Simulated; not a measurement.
Start from Cs$_{2}$AgBiBr$_{6}$ (space group Fm-3m, No. 225).

```
CELL_PARAMETERS angstrom
      0.00000     5.49816     5.49816
      5.49816     0.00000     5.49816
      5.49816     5.49816     0.00000
ATOMIC_POSITIONS crystal
  Bi 0.00000 0.00000 0.00000
  Ag 0.50000 0.50000 0.50000
  Cs 0.25000 0.25000 0.25000
  Cs 0.75000 0.75000 0.75000
  Br 0.25545 0.74455 0.25545
  Br 0.25545 0.74455 0.74455
  Br 0.74455 0.25545 0.74455
  Br 0.74455 0.25545 0.25545
  Br 0.25545 0.25545 0.74455
  Br 0.74455 0.74455 0.25545
```

Cartesian axes are those of the cell as printed.

Method: LDA, scalar-relativistic without spin-orbit coupling.

The change: the cell is scaled by 1.0300 in all directions; the atoms relax in the strained cell.

### Question
Predict the stress tensor and what it implies for the stiffness.

### Answer
Stress of the strained cell less that of the base (GPa, compression positive):
```
  -2.30    0.00    0.00
   0.00   -2.30    0.00
   0.00    0.00   -2.30
```

Then B = −ΔP/(ΔV/V₀) with ΔV/V₀ = 0.0927 gives secant stiffness values (nonlinear terms included at this strain): B ≈ 25 GPa.

As a check, the harmonic strain energy −½ V₀ Δσ:ε is 21 meV/atom; the computed energy rise is 24 meV/atom.

Stability against distortions was not tested.
